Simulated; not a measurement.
Rock-salt LaS was calculated with PBE-D4 (PAW).

Numerical settings: plane-wave cutoff 500 eV, scalar-relativistic PAW data made under PBE.

Computed at the level's own relaxed cell.

**Question.** Give the computed equilibrium volume per atom and lattice constant a.

**Answer.** 
- equilibrium volume per atom = 24.69 Å³/atom
- lattice constant a = 5.824 Å

Note: the relaxation could not lower the start's symmetry, so the cell can be a saddle point above a distorted one.

Spin–orbit coupling is not included.

Static lattice: no zero-point or thermal effects.

The result took about 6 core-seconds (a rough figure).
